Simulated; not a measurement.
Base system: BaS in the rock salt structure (space group Fm-3m, No. 225; a = 6.3315 Å). Axes: x, y, z lie along the cube axes.

Method: DFT with PBEsol, PAW potentials and a 420 eV plane-wave cutoff, without spin-orbit coupling.

One thing is altered: a pure shear with ε_xy = ε_yx = 0.0143, atoms relaxed at fixed cell.

Predict the stress tensor and what it implies for the stiffness.

Stress of the strained cell less that of the base (GPa, compression positive):
```
   0.00   -0.52    0.00
  -0.52    0.00    0.00
   0.00    0.00   -0.02
```

Then −Δσ/γ with γ = 2ε = 0.0286 gives secant stiffness values (nonlinear terms included at this strain): C66 ≈ 18 GPa.

Whether these cells are dynamically stable was not tested.
